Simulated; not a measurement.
Input:

```
CELL_PARAMETERS angstrom
      0.16419     3.42280     2.98372
      3.42280     0.16419     2.98372
      3.58699     3.58699     0.00000
ATOMIC_POSITIONS crystal
  Cd 0.00986 0.00986 0.99014
  Te 0.24014 0.24014 0.25986
```

All values below come from PBE with spin-orbit coupling, rigid bands (plane waves, PAW). Condition of this run: uniaxial stress along [110] of -3.5 GPa (compression positive) (the target of the relaxation). Cell: cell and atoms relaxed with PBEsol, then loaded as said.

Problem. What conductivity effective mass do dilute electrons have at 300 K?

Solution. 0.099 (x), 0.099 (y), 0.065 (z) mₑ.

Problem. Predict the hole conductivity mass (n e² τ/σ) at 300 K, by direction if it differs.

Solution. 0.34 (x), 0.34 (y), 0.30 (z) mₑ, from the diagonal elements of σ. Under this stress x and y are not principal axes: σxy is large and negative, so holes are markedly heavier along the stress axis [110] than perpendicular to it in the xy plane.

Problem. And the band gap?

Solution. 0.33 eV at this level; semilocal functionals usually fall short of the measured gap.

Rigid bands, one relaxation time for all states, no polarons. Geometry: cell and atoms relaxed with PBEsol.
